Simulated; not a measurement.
**A self-consistent single point of a (100) slab of Li3Bi (cut from a parent of space group no. 225; 8 atoms in the cell) with the unnamed code**

Computed with PBE, PAW files (plane waves; the unnamed code).

The input file:

Unnamed-code input:
```yaml
# BiLi3
crystal:
  lattice:
    - [4.731244, 0.000000, 0.000000]
    - [-4.731244, 4.731244, 0.000000]
    - [0.000000, 0.000000, 15.018300]
  atoms:
    - { symbol: Bi, position_ang: [0.000000, 0.000000, 10.018302] }
    - { symbol: Bi, position_ang: [-2.365622, 2.365622, 6.672796] }
    - { symbol: Li, position_ang: [2.365622, 0.000000, 4.999998] }
    - { symbol: Li, position_ang: [0.000000, 2.365622, 4.999998] }
    - { symbol: Li, position_ang: [0.000000, 0.000000, 6.672796] }
    - { symbol: Li, position_ang: [0.000000, 2.365622, 8.345504] }
    - { symbol: Li, position_ang: [2.365622, 0.000000, 8.345504] }
    - { symbol: Li, position_ang: [-2.365622, 2.365622, 10.018302] }
basis:
  ecutwfc: 420.0 eV
kpoints:
  mp_grid: { grid: [8, 8, 1] }
hamiltonian:
  xc: pbe
  pseudopotentials: { paw: { folder: ./paw }, kind: paw }
scf:
  occupations: { method: gaussian, width: 0.272 eV }
output:
  forces: true
  eigenvalues: true
  stress: true
```

Log, with long lists cut:

```
WARN dft: RAYON_NUM_THREADS=1 ignored (pool sized by the plan → 1); use --threads N
Pseudopotentials: kind: paw
Pseudopotential: Bi, paw, valence charge 15
Pseudopotential: Li, paw, valence charge 3
Crystal: 8 atoms, lattice volume = 336.180 Å³
Basis set: ecut = 420 eV, 6579 PW (Γ), exchange–correlation on 64×90×216 points (8 copies of the dense FFT grid, shifted against one another)
Bands: 32, of which v1, the nominal top of the filled ones, is band 24 counted from 1 (23 counted from 0)
Symmetry: 8 space group operations
Space group: P4mm (ITA 99), of the structure as read, at distance tolerance 7.0e-5 Å
k-points: 15 of 64
Initial density: superposition of atomic densities (neutral atoms: chi_scale 0, normalization atom)
Initial wavefunctions: pseudopotential atomic-orbital guess
Eigensolver: davidson
Functional: x = pbe(κ = 0.804, μ = 0.2195149727645171), c = pbe(β = 0.06672455060314922)
SCF iter   1: F=—  HF=-26030.582366 eV  |F-HF|=—  |Δ(HF+E_count)|=         —  Δρ=1.40e-2  dr2=8.87e0  ethr=3.10e-3  ⟨swp⟩=11.1  Hψ=2630  notcnv=0
all-band conjugate gradients solve this SCF's bands
preconditioner: auto → LDOS
SCF iter   2: F=—  HF=-26033.385698 eV  |F-HF|=—  |Δ(HF+E_count)|=    2.80e0  Δρ=2.40e-2  dr2=4.59e1  ethr=3.10e-3  ⟨swp⟩=4.7  Hψ=1337  notcnv=0  defer=30  recentre
SCF iter   3: F=—  HF=-26029.099305 eV  |F-HF|=—  |Δ(HF+E_count)|=    4.29e0  Δρ=5.86e-3  dr2=1.61e0  ethr=3.10e-3  ⟨swp⟩=3.5  Hψ=1204  notcnv=0  defer=21
SCF iter   4: F=—  HF=-26028.840072 eV  |F-HF|=—  |Δ(HF+E_count)|=   2.59e-1  Δρ=2.32e-3  dr2=1.09e-1  ethr=3.10e-3  ⟨swp⟩=2.1  Hψ=655  notcnv=0  defer=22
SCF iter   5: F=—  HF=-26028.830003 eV  |F-HF|=—  |Δ(HF+E_count)|=   1.01e-2  Δρ=1.01e-3  dr2=1.46e-2  ethr=2.27e-4  ⟨swp⟩=2.5  Hψ=746  notcnv=0  defer=22
SCF iter   6: F=—  HF=-26028.829433 eV  |F-HF|=—  |Δ(HF+E_count)|=   5.70e-4  Δρ=5.44e-4  dr2=2.09e-3  ethr=3.04e-5  ⟨swp⟩=2.0  Hψ=725  notcnv=0  defer=22
SCF iter   7: F=—  HF=-26028.829447 eV  |F-HF|=—  |Δ(HF+E_count)|=   1.39e-5  Δρ=1.69e-4  dr2=1.60e-3  ethr=4.35e-6  ⟨swp⟩=2.0  Hψ=694  notcnv=0  defer=22
SCF iter   8: F=—  HF=-26028.829379 eV  |F-HF|=—  |Δ(HF+E_count)|=   6.78e-5  Δρ=6.74e-5  dr2=1.43e-4  ethr=3.32e-6  ⟨swp⟩=1.5  Hψ=463  notcnv=0  defer=22
SCF iter   9: F=—  HF=-26028.829372 eV  |F-HF|=—  |Δ(HF+E_count)|=   7.63e-6  Δρ=2.18e-5  dr2=1.71e-5  ethr=2.99e-7  ⟨swp⟩=2.0  Hψ=481  notcnv=0  defer=22
SCF iter  10: F=—  HF=-26028.829441 eV  |F-HF|=—  |Δ(HF+E_count)|=   6.88e-5  Δρ=6.34e-6  dr2=1.83e-6  ethr=3.56e-8  ⟨swp⟩=2.0  Hψ=550  notcnv=0  defer=23
SCF iter  11: F=-26028.829441 eV  HF=-26028.829441 eV  |F-HF|=3.23e-9  |Δ(HF+E_count)|=   7.02e-8  Δρ=1.86e-6  dr2=2.00e-8  ethr=2.08e-10  ⟨swp⟩=14.7  Hψ=2671  notcnv=0
SCF 1 converged in 11 iterations: F = -26028.829441 eV  dr2 = 2.00e-8
SCF converged after 11 iterations
Free energy (F): -26028.829441 eV
Harris-Foulkes:  -26028.829441 eV  (|F-HF|=3.23e-9)
Internal energy: -26028.734360 eV  (E = F + TS)
E sigma→0 (E₀):  -26028.781900 eV
Entropy (-TS):   -0.095081 eV (-11.885 meV/atom)
Fermi energy:    0.835357 eV
--- Per-component energies (eV) ---
  E_band       = -1017.328618
  E_kinetic    = 606.440763
  E_local      = -11379.033572  (includes V_loc(G=0)·N_el)
  E_nonlocal   = 696.487566
  E_hartree    = 5042.216192
  E_xc         = -352.079326
  E_vxc        = -325.757458  (∫ρ·V_xc dr)
  E_paw        = -21474.861511  (= ΣΔE_a)
  E_vpaw       = -699.890854  (= ΣTr[D̂ρ^β])
  E_aug_tail   = 0.001967  (compensation charges beyond the density's cutoff)
  E_ewald      = 832.093560
  E_smearing   = -0.095081  (= −TS)
  E_closure    = -0.000000  (closes the sum)
  Σ components = -26028.829441   (vs F -26028.829441, Δ=0.00e0)
--- Forces (eV/Å), atoms counted from 1 ---
  atom   1  Bi    -0.00000000     0.00000000    -0.14911674
  atom   2  Bi     0.00000000     0.00000000    -0.85196395
  atom   3  Li     0.00000000     0.00000000     0.07888431
  atom   4  Li    -0.00000000     0.00000000     0.07888431
  atom   5  Li    -0.00000000     0.00000000     0.46640611
  atom   6  Li    -0.00000000     0.00000000     0.05269784
  atom   7  Li     0.00000000    -0.00000000     0.05269784
  atom   8  Li     0.00000000    -0.00000000     0.27152816
  max |Σ_I F_I| component: 1.79e-5 eV/Å
--- Stress (GPa, compression-positive) ---
       -0.759487       0.000000       0.000000
        0.000000      -0.759487       0.000000
        0.000000       0.000000       0.123306
  P = ⅓ Tr σ = -0.4652 GPa (-4.652 kbar)
  The stress holds the Pulay correction. Without it, at fixed plane waves, as pw.x and ABINIT print it: P = -0.4681 GPa
--- Band table (eV; the first three rows and the last of 15) ---
  k-point 0: bands = ["-46.3466", "-46.3423", "-46.1723", "-45.8447", "-45.1845", "-45.1800", "-21.3687", "-21.3687", "-21.3596", "-21.3578", "-21.3301", "-20.7122", "-20.7048", "-20.6736", "-20.6736", "-20.6543", "-9.8226", "-8.8495", "-1.9026", [...]
  k-point 1: bands = ["-46.3464", "-46.3424", "-46.1723", "-45.8447", "-45.1843", "-45.1801", "-21.3688", "-21.3687", "-21.3591", "-21.3575", "-21.3303", "-20.7116", "-20.7050", "-20.6737", "-20.6736", "-20.6540", "-9.7966", "-8.8310", "-1.8799", [...]
  k-point 2: bands = ["-46.3459", "-46.3429", "-46.1723", "-45.8447", "-45.1838", "-45.1806", "-21.3688", "-21.3687", "-21.3587", "-21.3557", "-21.3309", "-20.7101", "-20.7056", "-20.6739", "-20.6735", "-20.6535", "-9.7311", "-8.7860", "-2.0611", [...]
  k-point 14: bands = ["-46.3443", "-46.3443", "-46.1722", "-45.8447", "-45.1823", "-45.1823", "-21.3687", "-21.3687", "-21.3543", "-21.3505", "-21.3333", "-20.7078", "-20.7038", "-20.6741", "-20.6741", "-20.6510", "-9.4564", "-8.5488", "-2.2201", [...]
```

The run converged in 11 iterations.

The starting cell comes from a database of computed structures (which also holds hypothetical and non-ambient phases and stackings), without a prior relaxation at this level. The slab is cut from that crystal, and its faces are unrelaxed. Spin-orbit coupling is off. The two faces of this cut differ, and no dipole correction was used.
